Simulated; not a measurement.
Cost and result by functional for the adsorption energy of OH on the 1x1 (10-10) surface of wurtzite GaN (cut with top plane Ga + N), one in a 2x1 cell, started at the site 'bridge Ga-Ga-Ga-N-N-N (span 3.3 Å)', in the program (plane waves, PAW). Single points on the PBE structure, on one kind of machine; costs are rough ratios of the slab run's core time (references not counted) to the cheapest single point. r2SCAN's cost holds its higher cutoff (500 against 420 eV). Differences are taken against r2SCAN for comparison alone: no measured value is at hand, so the table doesn't rank accuracy. The points keep PBE's geometry, so the relaxation of a polaron and the settling of charge on one site are left out.

Slab: 34 atoms, 9.3 Å thick at the start under the adsorbate (thin: gaps and levels are the slab's own); k 3x4x1, smearing 0.01 eV, dipole-corrected; 16 atoms held, the rest relaxed; no symmetry held; spin-polarised, ending with about 1.0 μB a cell; orders that need a larger cell were not tried, no spin-orbit, no U, no dispersion correction. At the end it is bonded to Ga. In PBE it is, or lies within 0.03 eV of, the lowest of the starts that converged. These notes are the PBE run's. r2SCAN: The program's check for a lower electronic state was not made. Adsorption energies are against H2O(g) − ½ H2(g). A negative adsorption energy means that the adsorbate is more stable on the surface than in its reference.

| functional | relative cost | adsorption energy (eV) | less r2SCAN (eV) |
|---|---|---|---|
| RPBE | 1 | 0.47 | 0.37 |
| r2SCAN | 2 | 0.10 | 0.00 |
| PBE (the relaxed run's value) | – | 0.44 | 0.34 |

The values span 0.37 eV, while the single points' costs differ by a factor of roughly 2. Differences are of unrounded values.

The program is a first-principles code.
